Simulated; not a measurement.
```xyz
36
Lattice="3.8354 0.0000 0.0000 0.0000 5.4238 0.0000 0.0000 0.0000 37.1000" Properties=species:S:1:pos:R:3 pbc="T T T"
Ge     0.0000     0.0205     0.3468
Ge     1.9177     1.4221    -0.1342
Ge     1.9177     2.3874     2.1871
Ge     0.0000     3.8682     2.2521
Ge     0.0000    -0.2831     4.3703
Ge     1.9177     1.1706     4.3345
Ge     1.9177     2.4214     6.4637
Ge     0.0000     3.8695     6.4770
Ge     0.0000    -0.2905     8.5871
Ge     1.9177     1.1551     8.5782
Ge     1.9177     2.4180    10.6950
Ge     0.0000     3.8656    10.6950
Ge     0.0000    -0.2905    12.8030
Ge     1.9177     1.1551    12.8119
Ge     1.9177     2.4214    14.9263
Ge     0.0000     3.8695    14.9131
Ge     0.0000    -0.2831    17.0198
Ge     1.9177     1.1706    17.0556
Ge     1.9177     2.3874    19.2030
Ge     0.0000     3.8682    19.1380
Ge     0.0000     0.0205    21.0433
Ge     1.9177     1.4221    21.5243
Cu     1.9177     2.8671    23.3184
Cl     0.0000     4.3106    23.5375
Cu     0.0000     0.3254    25.3364
Cl     1.9177     1.6939    25.4386
Cu     1.9177     3.0732    27.3334
Cl     0.0000     4.4302    27.3189
Cu     0.0000     0.3439    29.2451
Cl     1.9177     1.7112    29.2451
Cu     1.9177     3.0732    31.1568
Cl     0.0000     4.4302    31.1713
Cu     0.0000     0.3254    33.1537
Cl     1.9177     1.6939    33.0515
Cu     1.9177     2.8671    35.1717
Cl     0.0000     4.3106    34.9527
```

Values marked by level come from PBE (plane waves to 420 eV, PAW); HSE06 (plane waves to 420 eV, PAW); HSE06 with spin-orbit coupling (plane waves to 420 eV, PAW). Geometries and values that name no level are of the first. Values not marked SOC have no spin–orbit coupling; PBE gaps are too small against experiment. Its k-point mesh 8×6×1, Fermi–Dirac width 0.01 eV. HSE06 ran on meshes of its own (5×3×1); its edges and gaps are taken over the mesh and over extra points off it, mostly where PBE has its edges.

### Question
This cell holds two materials in layers. Name them, and give its gap.

### Answer
A (110) superlattice of 11 layers of Ge and 7 of CuCl (both in the zinc blende type), in-plane lattice that of CuCl; the cell holds Ge22Cu7Cl7.
- strain of bulk Ge held on this lattice, in plane and along the normal: -5.85 %, then +4.21 %
- PBE gap of the superlattice over the mesh and listed points off it: closed, bands overlapping by 0.6 eV
- HSE06 gap of the superlattice over the mesh and listed points off it: closed, bands overlapping by 0.3 eV
- HSE06+SOC gap of the superlattice over the mesh and listed points off it: closed, bands overlapping by 0.3 eV
